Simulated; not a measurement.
BF3 on C(111):H

Surface: C(111) 1x1 surface, 12 top atoms, 3 bilayers, bottom bilayer H-capped and fixed, every top atom capped by H; cell 7.5 x 8.7 Å; about 5 Å thick over the host's atoms, 36 atoms held. Level of theory: PBE-D3(BJ) (plane waves to 420 eV, PAW). Sampling: 2x1x1 k points. The slab states were run without spin polarisation. Slab thickness, cell and mesh are as stated and are not converged limits. Barriers come from a climbing-image nudged elastic band between relaxed ends, or a saddle search from its top (force threshold 0.05 eV/Å), without zero-point or thermal terms. The saddle order is not shown. The ends were relaxed from one prepared geometry each.

```json
[
 {"step": "BF3 exchanges a ligand with a surface C-H group and HF forms", "adsorption (eV)": "-0.17", "barrier (eV)": "-", "reaction energy (eV)": "1.62", "product desorption (eV)": "0.21", "outcome": "the path may be no single step: the unfinished band dips slightly on the way, to +1.67 eV against the start (images of the band, not relaxed states; only the highest image climbs, so other tops are lower bounds), and its highest point lies 3.35 eV over the start, 3.35 eV over the lowest state before it and 1.73 eV over the lowest state after it; reaction energy between the relaxed ends +1.62 eV (the top comes from a saddle search, the energies along the path from an unfinished band)"},
 {"step": "BF3 swaps a ligand for the surface H: the ligand goes to C, H to B", "adsorption (eV)": "-", "barrier (eV)": "-", "reaction energy (eV)": "1.84", "product desorption (eV)": "-", "outcome": "the path may be no single step: the unfinished band dips slightly on the way, to +1.86 eV against the start (images of the band, not relaxed states; only the highest image climbs, so other tops are lower bounds), and its highest point lies 2.82 eV over the start, 2.82 eV over the lowest state before it and 0.98 eV over the lowest state after it; reaction energy between the relaxed ends +1.84 eV (the top comes from a saddle search, the energies along the path from an unfinished band)"}
]
```

A negative sign marks an exothermic change. Adsorption energies are against the free molecule and the surface state that the step starts from.

Tried once, and ended with one bond more than planned:
- the surface fragment of BF3 exchanges a second ligand with a neighbouring C-H group: the exchange took place, but boron also bound a further carbon of the slab; the top lies 4.16 eV over the start and the reaction energy is +3.21 eV (formed: C(1)-B(a0), H(15)-F(a2), C(35)-B(a0); broken: C(1)-H(15), B(a0)-F(a2)).
